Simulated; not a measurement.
AlCl3 (C2/m, No. 12), treated with PBE-D4 (plane waves, PAW).

Settings: plane-wave cutoff 500 eV, scalar-relativistic PAW data made under PBE.

Computed at the level's own relaxed cell.

Problem. Predict the volume per atom.

Solution. 
- volume per atom: 22.47 Å³/atom

Computed values are for the static lattice.

The result took roughly 2.7 core-minutes.

The program is an electronic-structure code.
